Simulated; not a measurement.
Given:

End structure of F on the 1x1 (110) surface of zinc-blende GaAs (cut with top plane As + Ga), one in a 2x1 cell, started at the site 'top Ga':

```
CELL_PARAMETERS angstrom
      8.12558     0.00000     0.00000
      0.00000     5.74565     0.00000
      0.00000     0.00000    27.50000
ATOMIC_POSITIONS crystal
  As 0.00000 0.76212 0.34384
  As 0.50000 0.76212 0.34384
  Ga 0.25000 0.55290 0.36878
  Ga 0.75000 0.55290 0.36878
  As 0.25000 0.22684 0.42632
  As 0.75000 0.22684 0.42632
  Ga 0.00000 0.97491 0.42348
  Ga 0.50000 0.97491 0.42348
  As 0.99998 0.73513 0.49973
  As 0.50002 0.73513 0.49973
  Ga 0.25000 0.48018 0.50055
  Ga 0.75000 0.47968 0.50048
  As 0.25000 0.23240 0.57343
  As 0.75000 0.22253 0.57321
  Ga 0.00381 0.97040 0.57749
  Ga 0.49619 0.97040 0.57749
  As 0.00151 0.75461 0.65488
  As 0.49849 0.75461 0.65488
  Ga 0.25000 0.49516 0.64631
  Ga 0.75000 0.55072 0.63138
  F  0.25000 0.28245 0.69462
```

Set-up: 21 atoms, 8.6 Å thick at the start under the adsorbate (thin: gaps and levels are the slab's own); mesh 3x4x1; 0.01 eV smearing; dipole correction on; single point; on the structure that PBE left under its start's symmetry; spin-polarised, ending with about 0.8 μB a cell, a value that depends on the mesh; orders that need a larger cell were not tried, no spin-orbit, no U, no dispersion correction. The slab shows no gap over 0.04 eV on its mesh. The program's check for a lower electronic state was not made. At the end it is bonded to Ga. In PBE this state lies 0.07 eV over the lowest of the starts that converged ('bridge As-Ga (span 5.0 Å)').

A negative adsorption energy means that the adsorbate is more stable on the surface than in its reference.

Question: What adsorption energy against ½ F2(g) at the same level does the program with r2SCAN, at the PBE geometry and the start's symmetry give?

Answer: -2.73 eV

Question: Give the change of the step from the bottom to the top vacuum level, against the clean slab at the level r2SCAN, at the PBE geometry and the start's symmetry.

Answer: 1.19 eV

Question: Estimate the work function of the top face that r2SCAN, at the PBE geometry and the start's symmetry returns for this input.

Answer: 6.48 eV
